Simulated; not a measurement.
# Molecular dynamics of AgSn23, 530 K

System: composition AgSn23, cell Ag2Sn46, brought to this temperature after a much hotter stage, at a temperature that wasn't checked against the liquidus, so perhaps supercooled [in the run: it was liquid; mean temperature 523 K (target 530 K); density 6.42 g/cm³].

Computed with PBE (plane waves, PAW).

```
Property                                                           Result
-----------------  ------------------------------------------------------
number of atoms                                                        48
time step                                   3.0 fs; target pressure 0 GPa
sampled time       8.0 ps (NVE); in preparation the cell's shape was held
plane-wave cutoff                                                  420 eV
k-points                                       one point, (1/4, 1/4, 1/4)
Fermi-Dirac width                                                0.086 eV
spin                                not polarised; no spin-orbit coupling
```

| Quantity | Value |
|---|---|
| mean temperature | 523 ± 6 K |
| mean pressure | -0.10 ± 0.09 GPa |
| volume per atom | 30.6 Å³ |
| density | 6.42 g/cm³ |
| first peak of g(Ag-Sn) | 2.92 Å, height 4.0 |
| first minimum of g(Ag-Sn) | near 4.1 Å |
| first peak of g(Sn-Sn) | 3.17 Å, height 2.9 |
| first minimum of g(Sn-Sn) | near 4.3 Å |
| coordination of Ag (bonds up to Ag-Sn 4.14 Å) | 9.4 (9-fold 36 %, 10-fold 32 %, 8-fold 14 %) |
| coordination of Sn (bonds up to Ag-Sn 4.14, Sn-Sn 4.34 Å) | 10.9 (11-fold 33 %, 10-fold 23 %, 12-fold 21 %) |
| Sn-Sn-Sn angle | mean 97°, spread 34°, most frequent near 56° |
| Ag-Sn-Sn angle | mean 95°, spread 35°, most frequent near 52° |
| Sn-Ag-Sn angle | mean 98°, spread 33°, most frequent near 62° |
| state | all species diffuse (liquid) |
| diffusion coefficient of Sn (no finite-size correction) | 2.2 × 10⁻⁵ cm²/s (± 0.2) |
| mean frequency of the velocity spectrum (diffusive motion included) | 1.9 THz |

Preparation at the same level, by Langevin dynamics: ease 0.20 ps at 497 K; melt 0.82 ps at 994 K, volume free at 4 GPa; cool 0.30 ps from 994 to 568 K (1400 K/ps); cool 0.76 ps from 568 to 530 K (50 K/ps), volume free; settle 1.91 ps at 530 K, volume free; hold 0.45 ps at 530 K. The atoms began on random sites, so units and networks may differ from a laboratory melt's. Atoms moved only 0.3 Å² (mean square) in the hot stage, so mixing may be incomplete. On the run's last frame a denser k-mesh moved the forces by 0.106 eV/Å rms, the static pressure by 0.06 GPa and the free energy by 31 meV/atom, which is about how far such values are converged. Warnings of the run: stress scf threshold loose, symmetry auto disabled.

Averages come from a short run of a small periodic cell.
